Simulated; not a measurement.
Defect migration in Nb2O5 (C2/c): interstitial Li, charge state +1. The step: a direct jump of one Li atom; the atom moves 1.29 Å along (0.06, 0.00, -0.16) of the unit cell; the moving atom starts with neighbours O at 1.96, 2 O at 1.97, O at 2.08, O at 2.35, O at 2.50 Å and ends with O at 1.96, 2 O at 1.97, O at 2.08, O at 2.35, O at 2.50 Å. A PBE band (plane-wave PAW, the Γ point alone, 112 host sites, 22 SCF runs with any check of the saddle's order, static, no finite-size correction) gives a forward barrier of 0.079 eV. The saddle point's order was not checked, and it lies on a symmetry element of the cell, where a band can be held. The charge state is imposed; whether it is stable for some Fermi level was not computed. Sites that were not tried may lie lower.

Single points at the band's start and saddle point can refine it. Rough cost of one point, in units of the band's mean SCF on the same machine:

```tsv
Level	Cost of one point
PBE, a 2×2×2 k-point mesh shifted by half a step	about 8
r2SCAN at 500 eV, the Γ point alone	about 2
```

Task: Which of these move the barrier by more than 0.1 eV, and how far does each move it?

Result: Not one does. PBE, a 2×2×2 k-point mesh shifted by half a step: 0.00 eV; r2SCAN at 500 eV, the Γ point alone: +0.01 eV. Each functional is compared with PBE at the same k-points.

The program is a code for electronic structure.
